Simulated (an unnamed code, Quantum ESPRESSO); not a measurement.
A Quantum ESPRESSO input for a self-consistent single point of Be₄NiGe (F-43m, 6 atoms in the cell) (DFT, LDA (PZ), plane waves, PSlibrary ultrasoft (LDA) pseudopotentials):

```fortran
&control
 calculation = 'scf'
 outdir = './work'
 pseudo_dir = './'
 tprnfor = .true.
 tstress = .true.
/
&system
 ibrav = 0
 nat = 6
 ntyp = 3
 ecutwfc = 50
 ecutrho = 300
 occupations = 'smearing'
 smearing = 'fd'
 degauss = 0.0036749
/
&electrons
 conv_thr = 1e-10
/
ATOMIC_SPECIES
Be     9.0122  Be.pz-n-rrkjus_psl.1.0.0.UPF
Ni    58.6934  Ni.pz-n-rrkjus_psl.1.0.0.UPF
Ge    72.6300  Ge.pz-n-rrkjus_psl.1.0.0.UPF
ATOMIC_POSITIONS crystal
Be    0.37674000    0.37674000    0.37674000
Be    0.86978000    0.37674000    0.37674000
Be    0.37674000    0.37674000    0.86978000
Be    0.37674000    0.86978000    0.37674000
Ni    0.75000000    0.75000000    0.75000000
Ge    0.00000000    0.00000000    0.00000000
K_POINTS automatic
12 12 12  0 0 0
CELL_PARAMETERS bohr
   0.00000000     5.67785600     5.67785600
   5.67785600     0.00000000     5.67785600
   5.67785600     5.67785600     0.00000000
```

Task: Give the unnamed-code input for the same structure, mesh, smearing and functional.

Result: One input that does it (others would too):

Unnamed-code input:
```yaml
crystal:
  lattice:
    - [0.000000, 3.004592, 3.004592]
    - [3.004592, 0.000000, 3.004592]
    - [3.004592, 3.004592, 0.000000]
  atoms:
    - { symbol: Be, position: [0.376740, 0.376740, 0.376740] }
    - { symbol: Be, position: [0.869780, 0.376740, 0.376740] }
    - { symbol: Be, position: [0.376740, 0.376740, 0.869780] }
    - { symbol: Be, position: [0.376740, 0.869780, 0.376740] }
    - { symbol: Ni, position: [0.750000, 0.750000, 0.750000] }
    - { symbol: Ge, position: [0.000000, 0.000000, 0.000000] }
basis:
  ecutwfc: 30.9 Ry
kpoints:
  mp_grid: { grid: [12, 12, 12] }
hamiltonian:
  xc: lda
  pseudopotentials: { paw: { folder: ./paw }, kind: paw }
scf:
  occupations: { method: fermi_dirac, width: 0.0037 Ry }
output:
  forces: true
  eigenvalues: true
  stress: true
```

Basis settings and potentials, where a program has them, do not carry over. This input uses DFT, LDA (PW92), plane waves, PAW files made with PBE. LDA parametrisations can differ slightly between programs. The width in Ry is rounded to four decimals.

The starting cell comes from a database of computed structures (which also holds hypothetical and non-ambient phases and stackings), without a prior relaxation at this level. For this run, on top of that: lattice scaled by 0.98.
